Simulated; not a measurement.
Al (fcc), Σ13 (510) [001] symmetric tilt. One Na atom replaces one Al atom in a bicrystal of 42 atoms (one solute to 42 Å² of one boundary, a high coverage); atoms relaxed, cell held. Energies count from the site farthest from both boundaries, which lies only 4.4 Å away; negative means that the solute is drawn to the site. The cell is neutral. k-points: Γ-centred 3×8×2 mesh; occupations: Fermi-Dirac, 0.10 eV; spin polarisation not allowed. Spin-orbit coupling is left out.

Sites tried, by distance from the nearest boundary plane (Å): 0.16, 0.41, 0.70, 1.55.

Problem. Does Na segregate by PBE run with an electronic-structure code, and with what energy at each site?

Solution. 0.16 Å: -0.35 eV; 0.41 Å: -0.23 eV; 0.70 Å: -0.07 eV; 1.55 Å: 0.11 eV. The most favoured site tried binds it by 0.35 eV.
